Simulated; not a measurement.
The starting structures come from a database of crystals and need not be the phases stable at ambient conditions.

 Where the default PAW files enter, the runs use the earlier of the program's two default sets.

By PBEsol, the system below comes out a metal.

Number of open channels of spin up (imposed ferromagnetic order) at the Fermi level over the two-dimensional zone of Fe2Ge (P6_3/mmc, not sure to be the ambient phase, 6 atoms a cell, 12.3 Å³ an atom, -9 GPa at this level), current along the normal of (100), in fractions of the in-plane reciprocal vectors; no spin-orbit coupling.

Computed with PBEsol (plane waves, PAW).

```
|5579997555555555799975|
|5759997755555557799957|
|9729977777555777779927|
|5227777777777777777722|
|5522977777777777779225|
|5555577777777777775555|
|5555577777777777775555|
|5222279777777777972222|
|0222277557777755772222|
|5222279777777777972222|
|5555577777777777775555|
|5555577777777777775555|
|5522977777777777779225|
|5227777777777777777722|
|9729977777555777779927|
|5759997755555557799957|
|5579997555555555799975|
|9599999555555555999995|
```
Scale: ten equal steps from 0 (start of '0') to 4 (end of '9'), in the order '0123456789'; x runs from -0.500 to 0.455, y from -0.500 (bottom) to 0.444 (top).

Task: The cell's area is 20.70 Å². Estimate the mean number of channels and the conductance per area of one spin.

Result: Mean 2.62 channels, 0 % of the zone closed; G/A = 3.874 × 10⁻⁵ S × 2.62 / 20.70 Å² = 0.49 × 10¹⁵ S/m².
